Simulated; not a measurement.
Adsorption energy and surface dipole of H on the 1x1 (100) surface of rock-salt MgO (cut with top plane Mg + O), one in a 1x1 cell, started at the site 'top Mg', worked from the runs' numbers; total energies count from the potentials' own zero.

Host crystal: rock-salt MgO, with a band gap (PBE, scalar-relativistic without spin-orbit coupling).

Method: PBE (plane waves to 420 eV, PAW).

Set-up: 9 atoms, 6.4 Å thick at the start under the adsorbate (thin: gaps and levels are the slab's own); mesh 6x6x1; 0.01 eV smearing; dipole correction on; 4 atoms held, the rest relaxed; symmetry of the start imposed; spin-polarised, ending with about 1.0 μB a cell; orders that need a larger cell were not tried, no spin-orbit, no U, no dispersion correction. At the end its nearest atom is Mg, 2.24 Å away, which is long for a Mg–H bond: the H is only weakly held and stays close to a free atom with its unpaired electron. In PBE this state lies 0.06 eV over the lowest of the starts that converged ('bridge Mg-O (span 2.1 Å)').

| quantity | value |
|---|---|
| slab with the adsorbate | -9989.193 eV |
| clean slab, same cell and mesh | -9975.556 eV |
| reference, ½ H2(g) | -15.872 eV |
| area of the cell | 9.05 Å² |
| change of the step from the bottom to the top vacuum level | 0.408 eV |

Q: What is the adsorption energy against this reference?

A: E(slab + adsorbate) − E(slab) − E(reference) = 2.24 eV, so in this state the adsorbate is less stable than in the reference, at a coverage of 11.05 a nm².

Q: What dipole does adsorption add to the slab along the outward normal (Helmholtz relation, ε₀ = 0.005526 e/(V·Å))?

A: p = −ε₀·A·ΔV = -0.020 e·Å = -0.10 D; its negative end points to the vacuum, which raises the vacuum level.
